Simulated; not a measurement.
The starting structures come from a database of crystals and need not be the phases stable at ambient conditions.

 Where the default PAW files enter, the runs use the earlier of the program's two default sets.

# Evanescent states of HgI (I4/mmm, not sure to be the ambient phase, 4 atoms a cell, 34.9 Å³ an atom) along the normal of (110)

Computed with PBEsol (plane waves, PAW).

No gap correction and no spin-orbit coupling.

Energies count from the valence-band top; κ is the least over a 6×6 mesh across the current.

| E (eV) | κ (1/Å) | where |
|---|---|---|
| 0.04 | 0.075 | off Γ |
| 0.10 | 0.099 | off Γ |
| 0.17 | 0.116 | off Γ |
| 0.24 | 0.129 | off Γ |
| 0.32 | [?] | off Γ |
| 0.39 | [?] | off Γ |
| 0.46 | [?] | off Γ |
| 0.53 | [?] | off Γ |
| 0.59 | [?] | off Γ |
| 0.67 | [?] | off Γ |
| 0.73 | [?] | off Γ |
| 0.81 | [?] | off Γ |
| 0.88 | 0.180 | off Γ |
| 0.94 | 0.174 | off Γ |
| 1.01 | 0.140 | off Γ |
| 1.08 | 0.097 | off Γ |

**Question.** What belongs in the gaps?

**Answer.** 
- 0.32, κ (1/Å): 0.139
- 0.39, κ (1/Å): 0.148
- 0.46, κ (1/Å): 0.155
- 0.53, κ (1/Å): 0.161
- 0.59, κ (1/Å): 0.167
- 0.67, κ (1/Å): 0.171
- 0.73, κ (1/Å): 0.175
- 0.81, κ (1/Å): 0.178
